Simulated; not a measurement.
**Response to strain in C**

Consider C in the diamond structure (space group Fd-3m, No. 227).

```
CELL_PARAMETERS angstrom
      0.00000     1.78579     1.78579
      1.78579     0.00000     1.78579
      1.78579     1.78579     0.00000
ATOMIC_POSITIONS crystal
  C  0.00000 0.00000 0.00000
  C  0.25000 0.25000 0.25000
```

Cartesian axes are those of the cell as printed.

Strains are applied to the cell and any free atomic positions relax; under biaxial strain the out-of-plane vector relaxes too.

Level of theory: PBE (plane waves to 420 eV, PAW, no SOC).

Candidates:
(a) biaxial strain −0.42 %, plane normal [111], relaxed out of plane
(b) biaxial strain +0.83 %, plane normal [111], relaxed out of plane
(c) biaxial strain +1.25 %, plane normal [111], relaxed out of plane
(d) biaxial strain −0.83 %, plane normal [111], relaxed out of plane
(e) biaxial strain −2.50 %, plane normal [111], relaxed out of plane

Notes on the quantities. in-plane stress: mean in-plane stress (compression positive).

Task: Order them by in-plane stress, highest first.

Result: (e) biaxial strain −2.50 %, plane normal [111], relaxed out of plane (+34.5 GPa), (d) biaxial strain −0.83 %, plane normal [111], relaxed out of plane (+10.6 GPa), (a) biaxial strain −0.42 %, plane normal [111], relaxed out of plane (+5.3 GPa), (b) biaxial strain +0.83 %, plane normal [111], relaxed out of plane (-9.8 GPa), (c) biaxial strain +1.25 %, plane normal [111], relaxed out of plane (-14.5 GPa)

Whether these cells are dynamically stable was not tested.

The program is a quantum-chemistry and plane-wave code.
